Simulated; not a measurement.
## 4 layers of ZrS2, started at antiparallel, shifted by (1/3,2/3) (ZrS2 octahedral (1T); facing atoms over hollows or bridges)

The numbers are results of PBE+D3(BJ) (plane waves to 420 eV, PAW), not measurements. Spin–orbit coupling is left out; PBE gaps are too small against experiment. Its k-point mesh 9×9×1, Fermi–Dirac width 0.01 eV. A dipole correction is on.

- gap between facing atomic planes: 2.89, 2.88, 2.89 Å
- step of the vacuum level across the stack (top less bottom): -0.14 eV
- PBE gap over the mesh and listed points off it: 0.96 eV, indirect (lowest direct gap 1.55 eV)
- valence and conduction edges under the vacuum level of the lower face: 6.41 and 5.46 eV

```xyz
12
Lattice="3.6489 0.0000 0.0000 -1.8245 3.1601 0.0000 0.0000 0.0000 38.9000" Properties=species:S:1:pos:R:3 pbc="T T T"
S      1.8245     1.0534     9.3050
Zr     0.0000     0.0000    10.7632
S      0.0000     2.1067    12.2172
S      1.8245     1.0534    15.1051
Zr     0.0000     2.1067    16.5581
S      0.0000     0.0000    18.0109
S      1.8245     1.0534    20.8897
Zr     0.0000     0.0000    22.3424
S      0.0000     2.1067    23.7954
S      1.8245     1.0534    26.6827
Zr     0.0000     2.1067    28.1363
S      0.0000     0.0000    29.5941
```
